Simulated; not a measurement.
Base system: PbSe in the rock salt structure (space group Fm-3m, No. 225; a = 6.218 Å). Axes: x, y, z lie along the cube axes.

Method: PBE, no spin-orbit coupling.

Base values:

- Valley order = L along ⟨111⟩ 0.43 eV; a point along ⟨110⟩, about 0.6 Å⁻¹ from Γ 1.22 eV
- Electron mass = 0.15 mₑ along k, 0.12 mₑ across (at L)

Now apply this change: uniaxial strain ε_zz = +0.50 %, all other strain components held at zero; the atoms relax in the strained cell.

Q: What happens to the energy relative to the base, valley order and electron mass?

A: The energy is nearly the same; the valley order (the lowest conduction-band minima on the path, energy above the VBM, named in the base's zone) goes from L along ⟨111⟩ 0.43 eV; a point along ⟨110⟩, about 0.6 Å⁻¹ from Γ 1.22 eV to L along [1-11] 0.45 eV; a point along [1-10], about 0.6 Å⁻¹ from Γ 1.23 eV; a point along [001], about 0.4 Å⁻¹ from Γ 1.95 eV; the electron mass becomes 0.16 mₑ along k, 0.12 mₑ across (at L) (base: 0.15 mₑ along k, 0.12 mₑ across (at L)).

Spin-orbit coupling, missing from the scalar runs, can matter with Pb. The levels and masses belong to the bands next to the band gap. Masses are band curvatures over ±0.01 Å⁻¹ around the edge. Along k means along the line from Γ to the band edge. Stability against distortions was not tested.
